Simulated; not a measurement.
Ru on the 1x1 (101) surface of anatase TiO2 (cut with top plane O), one in a 2x1 cell, energies for each (39.6 Å²). Energies are against an atom of hcp Ru, without zero-point or thermal terms; each row is named by its start (#2, #3: further inequivalent places of a kind). No converged result for: 1 more start.

Host crystal: anatase TiO2, with a band gap (PBE, scalar-relativistic without spin-orbit coupling).

Calculation: PBE (plane waves to 420 eV, PAW).

Set-up: 37 atoms, 9.4 Å thick at the start under the adsorbate (thin: gaps and levels are the slab's own); mesh 3x4x1; 0.01 eV smearing; dipole correction on; 14 atoms held, the rest relaxed; each run with such symmetry as its start has; spin-polarised, no spin-orbit, no U, no dispersion correction.

A negative adsorption energy means that the adsorbate is more stable on the surface than in its reference. Starts that drift may end in the same place. Heights count from the host atoms within 0.3 Å of the top one. Moments of ungapped slabs depend on the mesh. The runs end in different spin states (0 or 2 μB), and each start shows only one, so differences in energy and height between rows can come from the spin state as well as the site; a row with 2 μB may not be the lowest state of its site.

```json
[
 {"starting site": "top O", "E_ads (eV)": "4.75", "height (Å)": "0.89", "nearest host atom (Å)": "O 1.99", "bonded to": "2 O + 3 Ti", "change of the vacuum step (eV)": "-1.39", "lateral drift (Å)": "1.5", "moment (μB)": "2.0"},
 {"starting site": "top O #2", "E_ads (eV)": "3.43", "height (Å)": "-0.15", "nearest host atom (Å)": "O 2.02", "bonded to": "4 O + 4 Ti", "change of the vacuum step (eV)": "-0.23", "lateral drift (Å)": "2.2", "moment (μB)": "0.0"},
 {"starting site": "over Ti at depth 0.9 Å", "E_ads (eV)": "4.75", "height (Å)": "0.89", "nearest host atom (Å)": "O 2.00", "bonded to": "2 O + 3 Ti", "change of the vacuum step (eV)": "-1.38", "lateral drift (Å)": "1.3", "moment (μB)": "2.0"},
 {"starting site": "over Ti at depth 1.4 Å", "E_ads (eV)": "4.51", "height (Å)": "0.72", "nearest host atom (Å)": "O 2.02", "bonded to": "2 O + 3 Ti", "change of the vacuum step (eV)": "-1.16", "lateral drift (Å)": "0.7", "moment (μB)": "2.0"},
 {"starting site": "hollow O-O-O over O at depth 4.4 Å", "E_ads (eV)": "3.91", "height (Å)": "(withheld)", "nearest host atom (Å)": "O 2.02", "bonded to": "4 O + 4 Ti", "change of the vacuum step (eV)": "-0.45", "lateral drift (Å)": "0.3", "moment (μB)": "2.0"},
 {"starting site": "bridge O-O-O (span 3.8 Å)", "E_ads (eV)": "3.43", "height (Å)": "-0.16", "nearest host atom (Å)": "O 2.02", "bonded to": "4 O + 4 Ti", "change of the vacuum step (eV)": "-0.22", "lateral drift (Å)": "0.0", "moment (μB)": "0.0"}
]
```

Q: Some entries are withheld; supply them.

A: 
- hollow O-O-O over O at depth 4.4 Å, height (Å): 0.02
